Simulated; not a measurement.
## Cs: response to strain

Start from Cs in the bcc (W type) structure (space group Im-3m, No. 229; a = 6.007 Å; relaxed with 0.1 eV smearing). Axes: x, y, z lie along the cube axes.

Strains are applied to the cell and any free atomic positions relax; under biaxial strain the out-of-plane vector relaxes too.

Computed with PBEsol, no spin-orbit coupling.

Notes on the quantities. energy relative to the base: free energy F.

```csv
change,energy relative to the base,out-of-plane strain
base,0 meV/atom,–
"biaxial strain −3.00 %, plane normal [001], relaxed out of plane",+0.4 meV/atom,+5.89 %
"biaxial strain −2.50 %, plane normal [001], relaxed out of plane",+0.3 meV/atom,+4.79 %
"biaxial strain −2.00 %, plane normal [001], relaxed out of plane",+0.2 meV/atom,+3.75 %
"biaxial strain −0.50 %, plane normal [001], relaxed out of plane",0.0 meV/atom,+0.88 %
"biaxial strain +1.00 %, plane normal [001], relaxed out of plane",+0.1 meV/atom,-1.54 %
"biaxial strain +1.50 %, plane normal [001], relaxed out of plane",+0.2 meV/atom,-2.21 %
"biaxial strain +2.00 %, plane normal [001], relaxed out of plane",+0.3 meV/atom,-2.88 %
"biaxial strain +2.50 %, plane normal [001], relaxed out of plane",+0.6 meV/atom,-3.50 %
"biaxial strain +3.00 %, plane normal [001], relaxed out of plane",+0.8 meV/atom,-4.09 %
```

No phonon test of stability was made. The final runs are not spin-polarised.
